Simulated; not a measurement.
## Co-slab (1×1) on hBN (1×1), started at antiparallel, shifted by (2/3,1/3) (facing Co atop B, held by symmetry; layers strained to one cell; started ferromagnetic); the local minimum reached from a spacing of 2.1 Å, and another start can end elsewhere

Level of theory: PBE+D3(BJ) (plane waves to 420 eV, PAW). No spin–orbit coupling. Its k-point mesh 21×21×1, Fermi–Dirac width 0.05 eV. A dipole correction is on.

The gap between facing atomic planes is 3.33 Å. The step of the vacuum level across the stack (top less bottom) comes out as +0.80 eV, the in-plane strain of Co-slab against the same thin slab relaxed alone is +2.6 % and the interaction energy of the frozen layers is -25.1 meV/Å². The end of the far start of the same cell is spacing 3.34 Å, energy 0.0 meV/Å² against this one and the interaction energy without the D3 term at this geometry comes out as +4.3 meV/Å². The work functions of the lower and upper faces comes out as 4.13 and 4.93 eV, the electron and hole barriers of hBN, by shifting the isolated sheet's edges rigidly with the potential inside it is 2.90 and 1.77 eV and the work function of the free Co-slab face is 4.92 eV. The electron barrier by the Schottky–Mott rule, from the layers frozen as in the stack comes out as 3.81 eV.

```
Co4BN
1.0
    2.50882     0.00000     0.00000
   -1.25441     2.17270     0.00000
    0.00000     0.00000    27.08500
B N Co
1 1 4
Direct
  0.33333   0.66667   0.32173
  0.66667   0.33333   0.32142
  0.33333   0.66667   0.44467
  0.00000   0.00000   0.51564
  0.33333   0.66667   0.59096
  0.00000   0.00000   0.66214
```
Starting moments (μB, in the order of the record's atoms B N Co Co Co Co): 0.0 0.0 1.7 1.7 1.7 1.7.
